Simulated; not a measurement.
A periodic model of amorphous Si₅₄O₄₈N₄₀: The frame is taken from the quench, at a set temperature of 300 K (mean kinetic temperature of the stretch 325 K), run with the CHGNet potential and a short-range wall. O and N atoms were pushed apart under 1.9 Å during the dynamics, to hinder bonds among them. The volume is set by the preparation, not predicted. It is a model cell: composition and starting density were chosen by hand, and all elements were melted together. Levels lie close to the Fermi energy in this frame, and no moments were tried. The stretch lasted under a few ps.

```
CELL_PARAMETERS angstrom
     11.97343     0.00000     0.00000
      0.00000    11.97343     0.00000
      0.00000     0.00000    11.97343
ATOMIC_POSITIONS crystal
  Si 0.62578 0.26942 0.42021
  Si 0.64809 0.02731 0.52315
  Si 0.92332 0.32997 0.64482
  Si 0.00934 0.12763 0.11204
  Si 0.70490 0.86139 0.96601
  Si 0.54708 0.80377 0.38024
  Si 0.26452 0.18799 0.70804
  Si 0.90312 0.50016 0.95998
  Si 0.82311 0.69933 0.51605
  Si 0.16311 0.62916 0.48891
  Si 0.44185 0.91200 0.99679
  Si 0.39308 0.35747 0.45641
  Si 0.80988 0.21068 0.77243
  Si 0.41456 0.60828 0.42678
  Si 0.18212 0.94927 0.03553
  Si 0.85847 0.68304 0.10142
  Si 0.13973 0.37168 0.50325
  Si 0.00176 0.25735 0.91222
  Si 0.64070 0.92730 0.73022
  Si 0.10600 0.60507 0.23772
  Si 0.27864 0.95967 0.81492
  Si 0.35901 0.58525 0.16986
  Si 0.65304 0.25783 0.16242
  Si 0.72752 0.63568 0.30671
  Si 0.07083 0.45977 0.05758
  Si 0.79605 0.02848 0.15413
  Si 0.51972 0.68425 0.98838
  Si 0.33259 0.38242 0.03918
  Si 0.05546 0.84945 0.90964
  Si 0.99866 0.54186 0.61534
  Si 0.36060 0.16419 0.31057
  Si 0.50579 0.53795 0.76975
  Si 0.27594 0.82241 0.60441
  Si 0.05434 0.14513 0.55801
  Si 0.00607 0.36857 0.27247
  Si 0.44351 0.77411 0.78016
  Si 0.82143 0.44648 0.45363
  Si 0.26604 0.21307 0.89485
  Si 0.45216 0.15561 0.06317
  Si 0.86887 0.03450 0.92536
  Si 0.86634 0.00140 0.66744
  Si 0.69058 0.50490 0.10569
  Si 0.70516 0.41343 0.84743
  Si 0.01693 0.76505 0.67643
  Si 0.58673 0.71004 0.60344
  Si 0.32024 0.87495 0.22450
  Si 0.42856 0.95908 0.43244
  Si 0.08224 0.59991 0.84684
  Si 0.11388 0.19762 0.32222
  Si 0.46773 0.16774 0.54578
  Si 0.84694 0.83513 0.30468
  Si 0.16806 0.99694 0.36163
  Si 0.06680 0.83779 0.19134
  Si 0.29841 0.44491 0.80945
  O  0.56764 0.59376 0.66175
  O  0.02488 0.53451 0.73831
  O  0.44357 0.47987 0.43640
  O  0.36215 0.29507 0.33772
  O  0.71618 0.86811 0.83190
  O  0.38308 0.44986 0.14706
  O  0.78829 0.75517 0.00558
  O  0.97842 0.87952 0.28129
  O  0.40376 0.63025 0.29197
  O  0.76571 0.93538 0.25695
  O  0.60544 0.27217 0.28798
  O  0.88510 0.39213 0.34363
  O  0.27052 0.36794 0.52378
  O  0.12800 0.20222 0.92154
  O  0.71067 0.27023 0.84929
  O  0.36798 0.45013 0.92640
  O  0.15465 0.13423 0.64924
  O  0.70416 0.36938 0.10624
  O  0.36439 0.19781 0.61960
  O  0.32793 0.88571 0.49386
  O  0.19558 0.39588 0.05716
  O  0.72169 0.35743 0.46024
  O  0.67902 0.52838 0.24038
  O  0.42189 0.12444 0.19754
  O  0.61561 0.59119 0.03540
  O  0.92830 0.04599 0.18237
  O  0.11630 0.65406 0.36236
  O  0.93363 0.91400 0.90793
  O  0.94200 0.08203 0.59746
  O  0.73178 0.14619 0.18137
  O  0.38340 0.49634 0.71910
  O  0.95031 0.88419 0.67584
  O  0.02681 0.69888 0.17210
  O  0.62519 0.72830 0.30538
  O  0.13102 0.06078 0.09131
  O  0.20920 0.54601 0.83101
  O  0.24030 0.92490 0.68444
  O  0.72203 0.72887 0.59382
  O  0.22779 0.61881 0.16704
  O  0.83736 0.81355 0.43843
  O  0.15182 0.74420 0.58745
  O  0.48738 0.03769 0.99412
  O  0.55486 0.23763 0.06742
  O  0.67181 0.14265 0.44562
  O  0.34543 0.73483 0.68212
  O  0.29864 0.63555 0.48924
  O  0.80485 0.24781 0.63651
  O  0.42164 0.66747 0.08638
  N  0.29889 0.10260 0.81635
  N  0.26908 0.30841 0.78358
  N  0.43988 0.88052 0.30745
  N  0.94830 0.67836 0.59130
  N  0.47969 0.65888 0.85474
  N  0.51070 0.29384 0.49273
  N  0.57812 0.45089 0.83735
  N  0.73428 0.96241 0.61969
  N  0.93972 0.14548 0.97777
  N  0.02299 0.23505 0.21285
  N  0.55919 0.08950 0.61821
  N  0.22965 0.11991 0.29613
  N  0.57112 0.93431 0.44369
  N  0.03108 0.58122 0.97410
  N  0.11223 0.33830 0.36695
  N  0.18925 0.88362 0.27082
  N  0.40637 0.10181 0.42962
  N  0.93730 0.28359 0.78242
  N  0.07116 0.09921 0.42434
  N  0.53845 0.82450 0.68793
  N  0.08981 0.83967 0.04889
  N  0.38231 0.87209 0.86663
  N  0.89061 0.45629 0.58416
  N  0.75028 0.99170 0.01889
  N  0.06540 0.73780 0.81422
  N  0.56183 0.82698 0.00825
  N  0.16268 0.94102 0.89185
  N  0.04956 0.47989 0.19645
  N  0.83079 0.55110 0.08314
  N  0.97223 0.37498 0.99818
  N  0.03556 0.28891 0.56795
  N  0.82393 0.71463 0.23079
  N  0.50913 0.70236 0.48209
  N  0.81765 0.49248 0.85300
  N  0.35238 0.24278 0.00780
  N  0.79225 0.58676 0.43068
  N  0.11208 0.51094 0.53685
  N  0.82684 0.06946 0.79300
  N  0.56459 0.05078 0.74523
  N  0.32489 0.91105 0.08621
```

All values below come from PBE, scalar-relativistic without spin-orbit coupling (plane waves to 420 eV, PAW). Sampling: the zone centre alone; Fermi-Dirac width 0.02 eV; no spin polarisation. One k-point is coarse where levels lie close to the Fermi energy, as here: forces can move by some tenths of an eV/Å on a denser mesh.

Problem. What static pressure (without the ions' kinetic part) does the frame have on this sampling and cutoff?

Solution. 4.09 GPa

Problem. Predict the force on each atom.

Solution. 
| atom | Fx | Fy | Fz |
|---|---|---|---|
| Si1 | 2.60 | -0.14 | 0.29 |
| Si2 | 0.01 | 0.97 | 0.55 |
| Si3 | -1.39 | -2.00 | 0.70 |
| Si4 | 0.07 | 1.44 | -0.67 |
| Si5 | -0.41 | -0.13 | 1.77 |
| Si6 | -1.05 | 1.06 | 0.59 |
| Si7 | 0.86 | -0.56 | -2.84 |
| Si8 | -2.42 | -0.63 | 0.44 |
| Si9 | 1.72 | -0.14 | -0.31 |
| Si10 | 1.64 | 1.54 | -0.15 |
| Si11 | 0.17 | -1.00 | -1.41 |
| Si12 | -1.15 | 0.66 | -1.08 |
| Si13 | -0.75 | 0.92 | -0.66 |
| Si14 | 1.05 | 1.01 | -0.22 |
| Si15 | 1.50 | -0.67 | -0.48 |
| Si16 | -0.03 | 1.28 | -1.14 |
| Si17 | -2.51 | 0.02 | -1.02 |
| Si18 | -0.50 | 1.30 | -0.86 |
| Si19 | -1.44 | 0.75 | -0.73 |
| Si20 | 0.37 | 0.16 | -2.32 |
| Si21 | -0.25 | 0.15 | -1.50 |
| Si22 | 0.61 | -0.35 | 1.01 |
| Si23 | -0.35 | -1.70 | -0.20 |
| Si24 | 0.20 | -0.42 | -0.53 |
| Si25 | 2.37 | -1.50 | -0.80 |
| Si26 | -2.24 | -0.26 | 0.91 |
| Si27 | 0.82 | -1.05 | 1.40 |
| Si28 | -0.95 | 0.72 | -0.12 |
| Si29 | -0.91 | 0.32 | -0.21 |
| Si30 | -3.19 | 0.70 | -3.69 |
| Si31 | -0.07 | -0.45 | -0.11 |
| Si32 | -0.73 | 1.55 | -0.25 |
| Si33 | 0.91 | 0.00 | 0.70 |
| Si34 | -0.08 | -0.02 | -0.51 |
| Si35 | -0.77 | -0.82 | 1.67 |
| Si36 | -1.63 | 0.36 | -1.20 |
| Si37 | 0.21 | -0.31 | 0.02 |
| Si38 | -1.22 | 0.66 | 2.29 |
| Si39 | -0.57 | -1.68 | 0.83 |
| Si40 | -1.50 | -1.17 | -0.19 |
| Si41 | -1.37 | -2.19 | 1.04 |
| Si42 | 2.44 | 0.86 | 0.56 |
| Si43 | 0.22 | -0.96 | -0.30 |
| Si44 | 0.15 | 2.35 | 0.44 |
| Si45 | -0.98 | 1.66 | 0.76 |
| Si46 | 2.48 | -0.35 | -0.57 |
| Si47 | -0.33 | 1.20 | -0.48 |
| Si48 | 2.37 | -0.92 | -1.55 |
| Si49 | -0.23 | 0.80 | 1.11 |
| Si50 | 0.40 | -1.08 | 0.51 |
| Si51 | 0.70 | 1.26 | -0.91 |
| Si52 | 0.67 | 1.78 | 3.25 |
| Si53 | 1.42 | -2.28 | -1.01 |
| Si54 | 0.32 | 0.62 | -0.33 |
| O55 | 0.00 | -1.28 | 0.05 |
| O56 | 0.86 | -0.17 | 4.83 |
| O57 | -0.04 | 0.04 | 0.15 |
| O58 | -0.36 | 1.38 | -0.25 |
| O59 | -0.64 | 0.22 | -0.58 |
| O60 | 0.40 | 0.70 | 0.15 |
| O61 | 0.01 | 0.78 | 0.28 |
| O62 | -1.44 | -0.50 | 0.86 |
| O63 | -0.22 | -0.31 | 0.10 |
| O64 | 0.20 | 0.30 | -0.59 |
| O65 | -0.42 | 1.05 | -0.99 |
| O66 | 1.99 | 0.29 | -1.03 |
| O67 | 2.21 | -0.46 | 0.16 |
| O68 | 0.79 | 1.39 | 0.01 |
| O69 | 1.19 | 0.70 | -0.45 |
| O70 | -0.18 | -0.45 | 1.39 |
| O71 | 0.31 | -0.31 | -0.03 |
| O72 | 0.20 | 0.56 | -0.55 |
| O73 | -1.63 | 0.39 | 1.06 |
| O74 | 0.22 | -0.95 | 1.33 |
| O75 | -0.53 | 0.61 | -0.83 |
| O76 | -0.75 | 0.57 | 0.06 |
| O77 | -0.51 | 0.25 | 0.51 |
| O78 | 1.01 | 0.02 | -1.85 |
| O79 | -1.06 | 0.21 | -0.39 |
| O80 | -0.42 | -0.35 | -1.19 |
| O81 | 0.02 | -0.18 | 1.15 |
| O82 | 0.86 | -0.17 | -0.12 |
| O83 | 0.55 | 0.38 | -0.47 |
| O84 | 0.18 | 0.66 | -0.58 |
| O85 | 0.70 | -0.08 | -0.54 |
| O86 | 0.29 | 0.04 | 0.18 |
| O87 | 0.39 | 0.03 | 1.23 |
| O88 | 1.28 | -0.19 | -0.53 |
| O89 | -0.63 | 0.82 | 0.78 |
| O90 | -1.46 | 0.39 | 0.29 |
| O91 | 0.08 | 0.23 | 0.91 |
| O92 | -1.35 | 0.06 | 0.77 |
| O93 | -1.46 | -0.43 | 0.76 |
| O94 | -0.04 | -0.39 | -0.52 |
| O95 | -0.69 | 0.17 | -0.84 |
| O96 | -0.56 | 2.63 | 1.06 |
| O97 | 1.89 | 0.50 | 0.90 |
| O98 | 0.42 | -1.24 | 0.12 |
| O99 | 0.31 | 0.45 | 0.68 |
| O100 | -1.40 | 0.08 | -0.21 |
| O101 | 0.35 | 0.61 | 0.62 |
| O102 | 0.36 | 0.55 | -1.47 |
| N103 | 0.50 | -1.12 | 0.20 |
| N104 | -0.99 | 0.31 | 0.94 |
| N105 | -1.86 | -0.87 | -1.30 |
| N106 | -0.43 | -1.15 | -0.62 |
| N107 | 0.11 | 0.02 | 0.35 |
| N108 | -0.30 | -1.12 | 2.04 |
| N109 | 0.92 | -1.69 | 0.65 |
| N110 | 1.73 | 0.00 | -0.93 |
| N111 | 0.06 | -0.41 | 2.34 |
| N112 | 0.29 | -0.36 | -1.23 |
| N113 | 0.00 | -1.19 | 1.49 |
| N114 | -1.64 | -0.58 | -0.78 |
| N115 | 0.64 | -1.49 | 0.67 |
| N116 | -0.75 | -1.68 | 1.10 |
| N117 | 0.47 | -0.30 | -0.16 |
| N118 | -2.25 | -1.35 | -1.83 |
| N119 | 1.26 | -1.84 | 0.35 |
| N120 | 1.06 | -0.47 | 1.59 |
| N121 | -0.11 | 0.66 | -1.02 |
| N122 | 2.58 | -0.52 | -0.63 |
| N123 | -0.17 | 0.80 | 2.05 |
| N124 | 0.20 | 0.97 | 0.38 |
| N125 | -0.66 | -0.62 | -0.59 |
| N126 | 2.27 | -0.27 | -0.15 |
| N127 | -0.89 | 1.05 | -1.30 |
| N128 | 0.30 | -0.93 | -0.30 |
| N129 | 0.58 | 0.57 | 0.55 |
| N130 | -0.11 | 1.29 | 0.81 |
| N131 | 0.19 | -2.59 | -1.72 |
| N132 | 0.95 | -0.40 | -0.39 |
| N133 | 1.21 | 0.33 | -0.34 |
| N134 | -0.92 | 0.56 | 2.56 |
| N135 | 0.17 | 0.63 | -1.33 |
| N136 | -0.43 | -0.20 | 0.02 |
| N137 | -1.05 | -0.47 | -0.20 |
| N138 | -0.72 | 0.88 | -0.94 |
| N139 | -0.46 | -0.26 | 0.16 |
| N140 | 0.81 | 0.17 | -0.11 |
| N141 | -0.16 | 0.38 | -1.32 |
| N142 | -0.95 | 0.35 | 0.05 |
(forces in eV/Å)
